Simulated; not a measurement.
The cell is built on a prototype and need not be the phase stable at ambient conditions.

By PBEsol, the system below comes out a metal.

A figure of merit of an interconnect metal is its ballistic conductance per area.

Consider the following.

```yaml
crystal:
  lattice:
    - [4.15685, 0.00000, 0.00000]
    - [-2.07843, 3.59994, 0.00000]
    - [2.07843, 1.19998, 1.69703]
  atoms:
    - { symbol: Ni, position: [0.00000, 0.00000, 0.00000] }
    - { symbol: Ge, position: [0.00000, 0.50000, 0.50000] }
```

Space group of this cell: Pm-3m, CsCl type. The cell was relaxed by PBE-D3(BJ); by PBEsol its mean pressure is -1.6 GPa.

Signs of the converged moments (0: under 0.4 μB), in the order of the atoms: 0 0.

The current flows along the normal of the first two printed cell vectors. No spin-orbit coupling; the value is a mean over 0.1 eV about the Fermi level. The run is spin-polarised; it started from a moment on Ni, which vanished, so the converged state is non-magnetic.

Task: Compute, with PBEsol run with an electronic-structure code, the ballistic conductance per area.

Result: 1.1 × 10¹⁵ S/m² for both spins.
